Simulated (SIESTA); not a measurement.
```
Ag(AuS)2
1.0
    7.18355     0.00000     0.00000
    0.00000     4.38989     0.00000
   -0.11542     0.00000     7.06829
Ag S Au
2 4 4
Direct
  0.40230   0.23871   0.36054
  0.40254   0.75919   0.85012
  0.02772   0.82915   0.00762
  0.02747   0.17505   0.50427
  0.45194   0.73966   0.51585
  0.44859   0.25725   0.00478
  0.75194   0.11007   0.99659
  0.75387   0.88930   0.49562
  0.99183   0.50338   0.26043
  0.99179   0.49824   0.75418
```

Level of theory: LDA PW92, numerical atomic orbitals DZP, PseudoDojo LDA standard norm-conserving potentials (rewritten from UPF to PSML) run with SIESTA.

The set-up and first iterations of a SIESTA log for AgS2Au2 (P1, 10 atoms in the cell):

```
reinit: Reading from file input.fdf

reinit: System Name: Ag(AuS)2
reinit: System Label: ag(aus)2

coor:   Atomic-coordinates input format  =     Cartesian coordinates
coor:                                          (in Angstroms)

siesta: Atomic coordinates (Bohr) and species
siesta:      5.38260   1.98028   4.81574  1        1
siesta:      5.27898   6.29805  11.35513  1        2
siesta:      0.37465   6.87839   0.10181  2        3
siesta:      0.26290   1.45212   6.73563  2        4
siesta:      6.02257   6.13598   6.89028  2        5
siesta:      6.08859   2.13403   0.06390  2        6
siesta:     10.20823   0.91311  -0.04559  3        7
siesta:     10.12565   7.37739   6.62009  3        8
siesta:     13.40728   4.17585   3.47855  3        9
siesta:     13.29904   4.13325  10.07374  3       10

siesta: System type = bulk

initatomlists: Number of atoms, orbitals, and projectors:     10   166   208

   [... lines left out ...]
diag: Use parallel 2D distribution                  =   F
diag: Parallel block-size                           = 64
diag: Parallel distribution                         =     1 x     1
diag: Used triangular part                          = Lower
diag: Absolute tolerance                            =  0.100E-15
diag: Orthogonalization factor                      =  0.100E-05
diag: Memory factor                                 =  1.0000

superc: Internal auxiliary supercell:     3 x     5 x     5  =      75
superc: Number of atoms, orbitals, and projectors:    750  12450  15600

                        Begin FIRE opt. move =      0

superc: Internal auxiliary supercell:     3 x     5 x     5  =      75
superc: Number of atoms, orbitals, and projectors:    750  12450  15600

outcell: Unit cell vectors (Ang):
        7.183546    0.000000    0.000000
        0.000000    4.389892    0.000000
       -0.115419    0.000000    7.068293

outcell: Cell vector modules (Ang)   :    7.183546    4.389892    7.069235
outcell: Cell angles (23,13,12) (deg):     90.0000     90.9355     90.0000
outcell: Cell volume (Ang**3)        :    222.8986
new_DM -- step:     1
Initializing Density Matrix...

Attempting to read DM from file... Failed...
DM filled with atomic data:

InitMesh: MESH = 80 x 48 x 80 = 307200
InitMesh: Mesh cutoff (required, used) =   300.000   330.428 Ry

stepf: Fermi-Dirac step function
        iscf     Eharris(eV)        E_KS(eV)     FreeEng(eV)     dDmax    Ef(eV) dHmax(eV)
   scf:    1   -25528.082647   -25644.842888   -25645.043502  1.016323 -2.519552 20.934176
   scf:    2   -25687.854250   -25685.901163   -25686.021151  0.518725 -3.869936  9.925022
   scf:    3   -25686.686304   -25690.149207   -25690.371445  0.417167 -4.248814  3.529165
   scf:    4   -25691.158642   -25691.216701   -25691.420554  0.080808 -4.383040  0.974688
   scf:    5   -25691.309350   -25691.289290   -25691.501359  0.038358 -4.451507  0.379941
```

### Question
The run relaxes the atoms in a fixed cell by FIRE, with at most 40 steps and a force tolerance of 0.03 eV/Å. How does it end?

### Answer
The relaxation ended unconverged: it used up its 40 steps with the largest force component still at 0.039 eV/Å, a little above the tolerance. The SCF cycles themselves converged. The log goes on:

```
   [... 6 lines left out ...]
   scf:   12   -25691.304003   -25691.303997   -25691.516922  0.000159 -4.534977  0.000519
   scf:   13   -25691.304008   -25691.304002   -25691.516922  0.000115 -4.535178  0.000326
   scf:   14   -25691.304004   -25691.304003   -25691.516922  0.000016 -4.535205  0.000143
   scf:   15   -25691.304003   -25691.304003   -25691.516922  0.000005 -4.535212  0.000105
SCF Convergence by DM+H criterion
max |DM_out - DM_in|         :     0.0000051350
max |H_out - H_in|      (eV) :     0.0001046892
SCF cycle converged after 15 iterations

Using DM_out to compute the final energy and forces

siesta: E_KS(eV) =           -25691.3040

siesta: E_KS - E_eggbox =    -25691.3040

siesta: Atomic forces (eV/Ang):
     1   -0.096854    0.002755   -0.204471
     2   -0.182169   -0.026258    0.346182
     3    0.199553    0.230691   -0.087577
     4    0.374247   -0.677971    0.237983
     5   -0.390088   -0.298567   -0.426352
     6   -0.405740    0.285900    0.245171
     7    0.485326   -0.063678    0.028370
     8    0.440144    0.082072    0.063785
     9   -0.214888    0.209642   -0.502152
    10   -0.206914    0.246627    0.296263
   Tot    0.002617   -0.008786   -0.002799
   Max    0.677971
   Res    0.298337    sqrt( Sum f_i^2 / 3N )
   Max    0.677971    constrained

   [... lines left out ...]
outcell: Cell volume (Ang**3)        :    222.8986
        iscf     Eharris(eV)        E_KS(eV)     FreeEng(eV)     dDmax    Ef(eV) dHmax(eV)
siesta: FreeEng =    -25691.653920
siesta: Cell volume =        222.898557 Ang**3
siesta:         -50.88158634        -51.53350726  kBar
   [... lines left out ...]

              0.119   0.133   0.143

mulliken: Qtot =      138.000

Mulliken Atomic Populations:
Atom #   charge [q] valence [e]  Species
     1     0.017628   18.982372  Ag
     2     0.016472   18.983528  Ag
     3    -0.081299    6.081299  S
     4    -0.081645    6.081645  S
     5    -0.091855    6.091855  S
     6    -0.092588    6.092588  S
     7     0.059100   18.940900  Au
     8     0.058186   18.941814  Au
     9     0.098214   18.901786  Au
    10     0.097787   18.902213  Au
 Total     0.000000
```

The starting cell comes from a database of computed structures (which also holds hypothetical and non-ambient phases and stackings), without a prior relaxation at this level. Its lattice was rescaled by a random factor within 2.5 % of one. For this run, on top of that: atoms moved at random. Values carry the incompleteness of an atom-centred basis.

The run was DFT, LDA PW92, numerical atomic orbitals DZP, PseudoDojo LDA standard norm-conserving potentials (rewritten from UPF to PSML). Main settings of its input:

* **XC.functional**: LDA
* **XC.authors**: PW92
* **potentials**: PseudoDojo LDA standard
* **PAO.BasisSize**: DZP
* **PAO.EnergyShift**: 0.005 Ry
* **MeshCutoff**: 300 Ry
* **kgrid.MonkhorstPack**: 3 5 3
* **OccupationFunction**: FD
* **ElectronicTemperature**: 0.1 eV
* **MaxSCFIterations**: 150
* **SCF.Mixer.Method**: Pulay
* **SCF.Mixer.Weight**: 0.25
